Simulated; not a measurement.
## Defect calculation: Al on the N site + N on the Al site in wurtzite AlN

Method: PBE, PAW (plane waves to 420 eV). A 3×2×2 supercell of 96 sites was used; the energies come from a 2×2×2 shifted sampling of its zone. Sites at the start: the N site; Al 1.91 Å away, along c. Charged cells carry a point-charge image correction with potential alignment at far atoms. Dielectric constants: PBE linear response of the host. Host gap at this level: 4.03 eV. These values are not converged in cell size to better than tenths of an eV. PBE underestimates the host's gap, which shifts levels and can delocalise carriers. Spin–orbit coupling is left out. Each state is the lowest found from its start.

Formation energies E_f are given with the Fermi level at the valence-band maximum. No atoms are exchanged, so E_f doesn't depend on chemical potentials.

In at least one state atoms left their starting sites on relaxation (a large move, or an atom on the emptied site), so the name describes the start.

At charges +1 and −1 the two swapped atoms moved back to their own sites, which restored the perfect crystal. Only the neutral cell still holds a defect, a metastable one. Charge −1 could not be aligned with the host and is left out.

```tsv
charge	moment (μB)	largest move off a lattice site (Å)	image correction with alignment (eV)	E_f, Al-rich (eV)	E_f, N-rich (eV)
+1*	quenched	1.92	–	–	–
0†	not spin-polarised	1.88	0.14	8.88	8.88
```

* The perfect crystal with a hole in the valence band. This is no state of the defect, so it gives no level.

† The correction is for the defect's dipole. No level is given, since the charged cells no longer hold the defect.

Starting moments that weren't kept: charge +1 began with 1 μB and ended with 0.0.

Flagged in the runs: a doubtful potential alignment, a host whose relaxation on this sampling wasn't shown to rest, a strain field that reaches the edge of the cell.

All states together cost roughly 4 core-hours.
